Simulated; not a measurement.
Input for WTe2 on HfS2 (HfS2 octahedral (1T); WTe2 trigonal-prismatic (1H), a metastable form; the planes next to the gap being S below and Te above; facing atoms over hollows or bridges; layers strained to one cell):

Input:
```yaml
crystal:
  lattice:
    - [3.61773397, 0.0, 0.0]
    - [-1.808866985, 3.13304952, 0.0]
    - [0.0, 0.0, 27.62]
  atoms:
    - { symbol: S, position: [0.6666667, 0.3333333, 0.3258508] }
    - { symbol: Hf, position: [0.0, 0.0, 0.378349] }
    - { symbol: S, position: [0.3333333, 0.6666667, 0.4308472] }
    - { symbol: Te, position: [0.0, 0.0, 0.5430847] }
    - { symbol: W, position: [0.3333333, 0.6666667, 0.6086169] }
    - { symbol: Te, position: [0.0, 0.0, 0.6741492] }
  symmetry: { detect: true }
basis:
  ecutwfc: 420
  ecutrho_ratio: 4
  xc_grid: 2
kpoints:
  mp_grid: { grid: [9, 9, 1] }
hamiltonian:
  xc: pbe
  dispersion: none
  pseudopotentials: { kind: paw }
scf:
  n_extra_bands: 11
  occupations: { method: fermi_dirac, width: 0.01 }
output:
  forces: true
  eigenstates:
    kpoints:
      - [0.0, 0.0, 0]
      - [0.333333, 0.333333, 0]
      - [-0.5, 0.0, 0]
      - [0.166667, 0.166667, 0]
    e_range: [-3, 3.5]
    localisation: true
efield:
  axis: 3
  dipole_correction: true
relax:
  f_tol: 0.012
  max_steps: 80
```

Method: PBE (plane waves to 420 eV, PAW). Scalar-relativistic, without spin–orbit coupling. No dispersion term is on, so PBE misses the van der Waals attraction between the layers, and their relaxed spacing isn't a realistic one. Its k-point mesh 9×9×1, Fermi–Dirac width 0.01 eV. A dipole correction is on.

**Question.** What does the end of the output print (band table and long remarks left out, numbers rounded to eight decimals)?

**Answer.** 
```
SCF converged after 6 iterations
Free energy (F): -41875.124215 eV
Harris-Foulkes:  -41875.124215 eV  (|F-HF|=6.01e-8)
Internal energy: -41875.123503 eV  (E = F + TS)
E sigma→0 (E₀):  -41875.123859 eV
Entropy (-TS):   -0.000712 eV (-0.119 meV/atom)
Fermi energy:    2.540969 eV
Dipole field:    D = 0.014836 V/Å  (p = 0.025667 e·Å, saw-weighted, corrected)
Work function:   Φ+ = 4.7430 eV   Φ− = 5.1528 eV
Levels:          The Fermi level and band energies are counted from a zero that moves with the ramp; work functions are not
--- Per-component energies (eV) ---
  E_band       = -1569.294491
  E_kinetic    = 1444.200804
  E_local      = -81021.268537  (includes V_loc(G=0)·N_el)
  E_nonlocal   = -1805.271870
  E_hartree    = 40085.551375
  E_xc         = -1008.386877
  E_vxc        = -886.269531  (∫ρ·V_xc dr)
  E_paw        = -26015.737502  (= ΣΔE_a)
  E_vpaw       = 528.440039  (= ΣTr[D̂ρ^β])
  E_aug_tail   = -0.000459  (compensation charges beyond the density's cutoff)
  E_efield     = 0.000190  (sawtooth field / dipole correction)
  E_vefield    = -0.213748  (∫n·V_field dr)
  E_ewald      = 26445.789372
  E_smearing   = -0.000712  (= −TS)
  E_closure    = 0.000000  (closes the sum)
  Σ components = -41875.124215   (vs F -41875.124215, Δ=0.00e0)
--- Forces (eV/Å), atoms counted from 1 ---
  atom   1  S      0.00000000     0.00000000     0.00036999
  atom   2  Hf     0.00000000     0.00000000    -0.00106552
  atom   3  S      0.00000000    0.00000000     0.00072581
  atom   4  Te     0.00000000     0.00000000    -0.00005748
  atom   5  W      0.00000000    0.00000000    -0.00742502
  atom   6  Te    0.00000000     0.00000000     0.00753004
  max |Σ_I F_I| component: 7.78e-5 eV/Å
--- Relaxed structure (11 steps of the walk, 10 accepted, 0 SCFs on fresh bases) ---
  F+E_penalty+E_count = -41875.12421506 eV   max|allowed force component| = 7.517e-3 eV/Å
  atoms:
    - { symbol: S, position: [0.66666667, 0.33333333, 0.30663708] }
    - { symbol: Hf, position: [0.0, 0.0, 0.35951882] }
    - { symbol: S, position: [0.33333333, 0.66666667, 0.41257966] }
    - { symbol: Te, position: [0.0, 0.0, 0.56250907] }
    - { symbol: W, position: [0.33333333, 0.66666667, 0.62741173] }
    - { symbol: Te, position: [0.0, 0.0, 0.69224144] }
```

Cost: very roughly 3 core-minutes.
